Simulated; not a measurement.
We consider rock-salt NbN (cubic form, which distorts at low temperature), described by r²SCAN (plane waves, PAW).

A relaxed, unreconstructed slab of the (110) face has 16 atoms, two equal faces of 13.761 Å² each and an energy of -39601.5057 eV. A bulk cell of 4 atoms with the same orientation and in-plane k mesh has -9901.3037 eV. Energies are extrapolated to zero smearing.

Run with plane-wave cutoff 500 eV, 10×14×1 k mesh (along the axes of the cell as run), Fermi–Dirac smearing 0.05 eV, scalar-relativistic PAW data made under PBE.

Worked out: γ = (E_slab − N E_bulk per atom)/2A = [-39601.5057 − 16 × (-9901.3037/4)]/(2 × 13.761) = 0.1348 eV/Å². With 16.022 J/m² per eV/Å² this is 2.16 J/m², or 1.85 eV per surface cell and face.

Note: symmetry holds this phase in the static calculation, where it need not be a minimum.
